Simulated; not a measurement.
The parent structure is TiAl (space group P4/mmm, No. 123; a = 2.8243 Å, c = 4.0708 Å). Axes: x, y, z lie along a, b, c of the conventional cell.

Method: PBE, PAW, 420 eV (scalar-relativistic without spin-orbit coupling).

Base values:

The shortest interatomic distance is 2.824 Å. The pressure comes out as 0.0 GPa.

Perturbation: the cell is compressed by 3.71 % along x with no lateral relaxation; the atoms relax in the strained cell.

### Question
What happens to the shortest interatomic distance?

### Answer
The shortest interatomic distance decreases by 0.105 Å to 2.719 Å.

### Question
Predict the new energy relative to the base.

### Answer
The energy grows by 15 meV/atom.

### Question
Predict the new pressure.

### Answer
The pressure (mean of the normal stresses, compression positive) goes from zero to 4.7 GPa.

Without a gap, meshes like the base's 16×16×12 leave anisotropic stresses uncertain by several tenths of a GPa, and small strain energies with them. Stability against distortions was not tested. All final runs are without spin polarisation.
